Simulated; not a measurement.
# W, response to strain

Base system: W in the bcc (W type) structure (space group Im-3m, No. 229; relaxed with 0.1 eV smearing).

```xyz
1
Lattice="-1.5919 1.5919 1.5919 1.5919 -1.5919 1.5919 1.5919 1.5919 -1.5919" Properties=species:S:1:pos:R:3 pbc="T T T"
W      0.0000     0.0000     0.0000
```

Cartesian axes are those of the cell as printed.

Strains are applied to the cell and any free atomic positions relax; under biaxial strain the out-of-plane vector relaxes too.

Calculations: DFT with PBE, PAW potentials and a 420 eV plane-wave cutoff, no spin-orbit coupling.

```json
[
 {"biaxial strain, plane normal [001], relaxed out of plane (%)": "0", "out-of-plane strain (%)": "0.00"},
 {"biaxial strain, plane normal [001], relaxed out of plane (%)": "0.5", "out-of-plane strain (%)": "-0.38"},
 {"biaxial strain, plane normal [001], relaxed out of plane (%)": "1", "out-of-plane strain (%)": "-0.76"},
 {"biaxial strain, plane normal [001], relaxed out of plane (%)": "1.5", "out-of-plane strain (%)": "?"},
 {"biaxial strain, plane normal [001], relaxed out of plane (%)": "2", "out-of-plane strain (%)": "-1.48"},
 {"biaxial strain, plane normal [001], relaxed out of plane (%)": "2.5", "out-of-plane strain (%)": "-1.82"},
 {"biaxial strain, plane normal [001], relaxed out of plane (%)": "3", "out-of-plane strain (%)": "-2.17"}
]
```

Problem. Fit ε⊥ = −νε + γε² (strains in %) to the rows shown and predict the withheld row.

Solution. Least squares on the printed values gives ν = 0.77 (the biaxial Poisson response) and γ = 0.017 (largest residual 0.01 %); this predicts -1.12 %, and the run gives -1.12 %, in agreement.

Whether these cells are dynamically stable was not tested. All final runs are without spin polarisation.
